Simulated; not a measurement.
# TaSe2 (1×1) on TiS2 (1×1), started at parallel, no shift (TiS2 octahedral (1T); TaSe2 trigonal-prismatic (1H); facing atoms over hollows or bridges; layers strained to one cell)

All values below come from PBE+D3(BJ) (plane waves to 420 eV, PAW). No spin–orbit coupling; the runs are not spin-polarised. Its k-point mesh 15×15×1, Fermi–Dirac width 0.05 eV. A dipole correction is on.

- gap between facing atomic planes = 2.85 Å
- step of the vacuum level across the stack (top less bottom) = -0.38 eV
- in-plane strain of TaSe2 against the same sheet relaxed alone = -1.9 %
- interaction energy of the frozen layers = -34.6 meV/Å²
- interaction energy without the D3 term at this geometry = +3.9 meV/Å²
- work functions of the lower and upper faces = 5.74 and 5.36 eV

```
CELL_PARAMETERS angstrom
      3.37198     0.00000     0.00000
     -1.68599     2.92022     0.00000
      0.00000     0.00000    27.32000
ATOMIC_POSITIONS crystal
  S  0.66667 0.33333 0.33374
  Ti 0.00000 0.00000 0.38599
  S  0.33333 0.66667 0.43829
  Se 0.66667 0.33333 0.54265
  Ta 0.33333 0.66667 0.60466
  Se 0.66667 0.33333 0.66722
```
